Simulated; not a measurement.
Levels about the gap of amorphous Si₂₄O₅₀Ge (75 atoms in a cell of 1131 Å³, 2.27 g/cm³; zone centre alone, so wide bands show as single levels with stretches between that a denser mesh fills), at the geometry that PBE relaxed, where it gives 0.6 GPa on a denser mesh. The participation number counts the atoms over which a state spreads; weights are charges in smoothed Voronoi cells. The levels come from a single point, so bond lengths are those of that geometry. Method of the levels: PBE, scalar-relativistic without spin-orbit coupling. Sampling: the zone centre alone; Fermi-Dirac width 0.02 eV; no spin polarisation. At PBE the levels at the filled edge of the gap are localised (band-tail or defect states), and so is the lowest empty level, which gathers about the single Ge atom and lies well below the next, spread-out one.

The cell was made by melting and quenching with the CHGNet potential and then relaxed with DFT. O atoms were pushed apart under 1.9 Å during the dynamics, to hinder bonds among them. The hot cell started wider than the set density and was brought back towards it in steps. It is the lowest in DFT energy of 2 quenches. It is a model cell: composition and starting density were chosen by hand, and all elements were melted together. No dispersion term was used. Its density started from a set value of 2.27 and ended at 2.27 g/cm³. The quench (nominally 400 K/ps over its main leg) was far faster than any real one, so the model tends to hold more defects than a real film. One small periodic cell is one sample of the glass; other quenches scatter about these values. The volume was held where the preparation left it and the shape relaxed, at a PBE pressure of 0.6 GPa. Stress components on the final sampling reach 0.6 GPa.

```csv
"E - E(highest filled), eV",filling,participation number,largest on,weight O,weight Si,weight Ge
-0.34,filled,36.6,"O, 2 neighbours",0.96,0.03,0.00
-0.30,filled,23.6,"O, 2 neighbours",0.96,0.04,0.00
-0.29,filled,20.2,"O, 2 neighbours",0.96,0.04,0.00
-0.26,filled,26.5,"O, 2 neighbours",0.96,0.04,0.00
-0.11,filled,9.0,"O, 2 neighbours",0.96,0.04,0.00
-0.05,filled,9.0,"O, 2 neighbours",0.97,0.03,0.00
0.00,filled,8.5,"O, 2 neighbours",0.96,0.04,0.00
4.43,empty,10.6,"Ge, 4 neighbours",0.59,0.18,0.24
5.70,empty,46.1,"Ge, 4 neighbours",0.68,0.23,0.08
6.62,empty,33.4,"Si, 4 neighbours",0.60,0.36,0.04
```

Most localised among these is the filled level at +0.00 eV, on a O atom, which has 2 neighbours (Si 1.64 Å, Si 1.71 Å).
